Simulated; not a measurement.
# Functionals against measurement: surface energy of metals

Free metal films of 6 to 12 layers, the program with plane waves and PAW, every level on PBE's geometry and lattice, which need not be the other levels' own. Rows are drawn from all finished films of six layers or more (the thickest of each face) that have a tabulated value. Left out, none for its agreement: films that rebonded or whose moments differ widely between levels, and measured values marked doubtful, as of a reconstructing face or not released for this set; the computed means hold 1×1 faces, also those that reconstruct in nature (Au, Pt, Ir; W and Mo (100)). Measured values are averages over faces, mostly estimated from liquid surface tensions; computed ones are static means over the low-index faces named. Scalar-relativistic, no spin-orbit coupling.

| surface | LDA (J/m²) | PBEsol (J/m²) | PBE (J/m²) | r2SCAN (J/m²) | measured (J/m²) |
|---|---|---|---|---|---|
| V (bcc), mean of (110), (100) | 2.73 | 2.65 | 2.41 | 2.60 | 2.60 |
| Fe (bcc), mean of (100), (110) | 3.30 | 2.99 | 2.55 | 2.42 | [?] |
| Ag (fcc), mean of (100), (111), (110) | 1.24 | 1.09 | 0.82 | 1.00 | 1.25 |
| Ta (bcc), mean of (100), (110) | 2.72 | 2.66 | 2.43 | 2.62 | 2.90 |
| Os (hcp), mean of (0001) | 3.52 | 3.38 | 2.96 | 3.20 | 3.45 |
| Y (hcp), mean of (0001) | 1.12 | 1.10 | 1.01 | 1.11 | [?] |
| Mo (bcc), mean of (110), (100) | 3.42 | 3.32 | 3.00 | 3.23 | [?] |

Fill in the missing entries.


- Fe (bcc), mean of (100), (110), measured (J/m²): 2.42
- Y (hcp), mean of (0001), measured (J/m²): 1.13
- Mo (bcc), mean of (110), (100), measured (J/m²): 2.90

Measured values as tabulated in Abhirup Patra, Jefferson E. Bates, Jianwei Sun et al., Proceedings of the National Academy of Sciences (2017), arXiv:1702.08515 (after de Boer et al., Cohesion in Metals (1988)); Hemanta Bhattarai, Kathie E. Newman, J. Daniel Gezelter, Physical review. B./Physical review. B (2019), arXiv:1904.00263 (after as compiled by Vitos, Ruban, Skriver, Kollár, Surf. Sci. 411, 186 (1998)); Michael J. Mehl, Dimitrios A. Papaconstantopoulos, Physical review. B, Condensed matter (1996), arXiv:mtrl-th/9602003 (after M. I. Baskes, Phys. Rev. B **46**, 2727 (1992).); Vázquez-Parga, Fernández-Martínez, Viñes, J. Chem. Theory Comput. (2023), doi:10.1021/acs.jctc.3c00612, Supporting Information (CC BY) (after as cited: Mills and Su, Int. Mater. Rev. 51, 329 (2006)).
